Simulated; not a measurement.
# By hand: formation energy of AgW (CsCl type, Pm-3m) from the elements

Consider the formation energy of AgW (CsCl type, Pm-3m) from the elements. Reaction: W (bcc) + Ag (fcc) → AgW (CsCl type). A negative value means that the right-hand side lies lower. The value is per atom of the solid.

AgW (CsCl type, Pm-3m), 2 atoms in the cell; this is a structure built by hand that this text hasn't matched to a measured one; spin state with PBE: run without spin. Conventional cell: a = 3.2179 Å, b = 3.2179 Å, c = 3.2179 Å, α = 90.00°, β = 90.00°, γ = 90.00°.

The program with PAW potentials; structures come from PBE relaxations, nuclei static, no net charge. The program runs with its default PAW set. Other levels take these structures. The lattices are those relaxed with PBE, so at other levels the solids can be strained, which adds to the spread. A dispersion term (D3(BJ), or D4 for r2SCAN) was computed beside these levels and is taken off wherever the name lacks it. The runs are scalar-relativistic, without spin-orbit coupling.

Total energies of the cells in eV, at zero smearing width. They compare only within one column; the weights balance every element.

```
cell             atoms  weight           PBE           LDA
---------------  -----  ------  ------------  ------------
AgW (CsCl type)      2      +1  -17973.01334  -17585.68242
W (bcc)              1      −1  -10384.82305  -10129.81335
Ag (fcc)             1      −1   -7590.55433   -7458.08230
```

PBE: (-17973.01334) − (-10384.82305) − (-7590.55433) = 2.364 eV; dividing by 2 atoms gives 1.18 eV/atom.

LDA: (-17585.68242) − (-10129.81335) − (-7458.08230) = 2.213 eV; dividing by 2 atoms gives 1.11 eV/atom.

What follows from the PBE value: A formula unit of AgW has 2 atoms, so it forms with 1.1820 × 2 = 2.364 eV, or 228.1 kJ/mol at 96.485 kJ/mol per eV.
